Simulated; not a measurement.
Related cells compared by their work function (top / bottom face where they differ).

Cell A: a slab of Co (hcp, P6₃/mmc) cut along (0001), 16 atoms, oblique cell of 4.99 × 2.49 Å (10.8 Å²), symmetry Pmm2 within 0.02 Å, 15.9 Å thick under 16 Å of vacuum, in-plane vectors held at the crystal's; planes from bottom to top: Cl | Co2 × 7 | Cl; added, foreign or displaced atoms, above the top plane and below the bottom plane: two times Cl bound to 3 Co at 2.32–2.45 Å; spin state with PBE: parallel moments, net moment 23.0 μB a cell, k-point mesh 11×21×1.
```
CELL_PARAMETERS angstrom
      4.98667     0.00000     0.00000
      1.24667     2.15929     0.00000
      0.00000     0.00000    31.39445
ATOMIC_POSITIONS crystal
  Co 0.99313 0.00686 0.30752
  Co 0.82828 0.67174 0.37121
  Co 0.99312 0.00685 0.43579
  Co 0.82651 0.67349 0.50000
  Co 0.99312 0.00685 0.56421
  Co 0.82828 0.67174 0.62879
  Co 0.99313 0.00686 0.69248
  Co 0.49683 0.00318 0.30929
  Co 0.32737 0.67264 0.37118
  Co 0.49378 0.00619 0.43594
  Co 0.32655 0.67344 0.50000
  Co 0.49378 0.00619 0.56406
  Co 0.32737 0.67264 0.62882
  Co 0.49683 0.00318 0.69071
  Cl 0.20763 0.29241 0.75293
  Cl 0.20763 0.29241 0.24707
```

Cell B: a slab of Co (hcp, P6₃/mmc) cut along (0001), 9 atoms, hexagonal cell of 2.49 Å (5.4 Å²), symmetry P-6m2 within 0.02 Å, 16.4 Å thick under 15 Å of vacuum, in-plane vectors held at the crystal's; planes from bottom to top: Cl | Co × 7 | Cl; added, foreign or displaced atoms, above the top plane and below the bottom plane: two times Cl bound to 3 Co at 2.61 Å; spin state with PBE: parallel moments, net moment 11.6 μB a cell, k-point mesh 21×21×1.
```xyz
9
Lattice="2.4933 0.0000 0.0000 1.2467 2.1593 0.0000 0.0000 0.0000 31.3944" Properties=species:S:1:pos:R:3 pbc="T T T"
Co     0.0000     0.0000     9.6830
Co     2.4933     1.4395    11.6547
Co     0.0000     0.0000    13.6845
Co     2.4933     1.4395    15.6972
Co     0.0000     0.0000    17.7100
Co     2.4933     1.4395    19.7397
Co     0.0000     0.0000    21.7115
Cl     1.2467     0.7198    23.8937
Cl     1.2467     0.7198     7.5007
```

All numbers come from an electronic-structure code, plane waves with PAW, the program's default PAW set, cutoff 420 eV. The structures are at rest with PBE, within the held lattices. Neutral cells; Fermi-Dirac smearing of at most 0.10 eV in the solids, energies taken to zero width. Cells are local rest points, mostly with their start's symmetry. The d electrons get no Hubbard U. Spin states are those reached from the starting moments, not proven ground states. No correction for cell size. A dispersion term ran beside these levels; it doesn't touch the electrons. Vacuum level less Fermi level; the slabs are metallic.

Question: Predict the work function (top / bottom face where they differ) (eV) of each cell with PBE.

Answer: 
| system | PBE |
|---|---|
| A | 4.73 |
| B | 4.53 |

With PBE the top face's value of A exceeds that of B by 0.2 eV.
